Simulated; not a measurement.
Start of a relaxation of (CsPbCl3)2/(CsPbBr3)3 cubic perovskite (001) superlattice on CsPbBr3 (CsPbCl3 and CsPbBr3 held in this type, which need not be the stable form; untilted, as the cell's symmetry holds it, where a distortion can lie lower):

```
CELL_PARAMETERS angstrom
      6.00000     0.00000     0.00000
      0.00000     6.00000     0.00000
      0.00000     0.00000    29.08200
ATOMIC_POSITIONS crystal
  Cs 0.00000 0.00000 0.00000
  Cl 0.50000 0.50000 0.00000
  Pb 0.50000 0.50000 0.09527
  Cl 0.50000 0.00000 0.09527
  Cl 0.00000 0.50000 0.09527
  Cs 0.00000 0.00000 0.19053
  Cl 0.50000 0.50000 0.19053
  Pb 0.50000 0.50000 0.28580
  Cl 0.50000 0.00000 0.28580
  Cl 0.00000 0.50000 0.28580
  Cs 0.00000 0.00000 0.38501
  Br 0.50000 0.50000 0.38501
  Pb 0.50000 0.50000 0.48816
  Br 0.50000 0.00000 0.48816
  Br 0.00000 0.50000 0.48816
  Cs 0.00000 0.00000 0.59132
  Br 0.50000 0.50000 0.59132
  Pb 0.50000 0.50000 0.69448
  Br 0.50000 0.00000 0.69448
  Br 0.00000 0.50000 0.69448
  Cs 0.00000 0.00000 0.79763
  Br 0.50000 0.50000 0.79763
  Pb 0.50000 0.50000 0.90079
  Br 0.50000 0.00000 0.90079
  Br 0.00000 0.50000 0.90079
```

Level of theory: PBE (plane waves to 420 eV, PAW). No spin–orbit coupling. Its k-point mesh 4×4×1, Fermi–Dirac width 0.01 eV.

Held fixed: cell quantities a, b, angles; free forces relaxed under 0.02 eV/Å.

Task: What does it relax into, and how much energy is released?

Result: The energy falls by 0.041 eV, and the end has space group P4mm, which the start had and the run cannot lower.

```
CELL_PARAMETERS angstrom
      6.00000     0.00000     0.00000
      0.00000     6.00000     0.00000
      0.00000     0.00000    29.31174
ATOMIC_POSITIONS crystal
  Cs 0.00000 0.00000 0.00032
  Cl 0.50000 0.50000 0.99706
  Pb 0.50000 0.50000 0.09333
  Cl 0.50000 0.00000 0.09376
  Cl 0.00000 0.50000 0.09376
  Cs 0.00000 0.00000 0.19069
  Cl 0.50000 0.50000 0.19000
  Pb 0.50000 0.50000 0.28608
  Cl 0.50000 0.00000 0.28561
  Cl 0.00000 0.50000 0.28561
  Cs 0.00000 0.00000 0.38462
  Br 0.50000 0.50000 0.38780
  Pb 0.50000 0.50000 0.49036
  Br 0.50000 0.00000 0.48945
  Br 0.00000 0.50000 0.48945
  Cs 0.00000 0.00000 0.59208
  Br 0.50000 0.50000 0.59253
  Pb 0.50000 0.50000 0.69491
  Br 0.50000 0.00000 0.69485
  Br 0.00000 0.50000 0.69485
  Cs 0.00000 0.00000 0.79703
  Br 0.50000 0.50000 0.79718
  Pb 0.50000 0.50000 0.89987
  Br 0.50000 0.00000 0.90063
  Br 0.00000 0.50000 0.90063
```
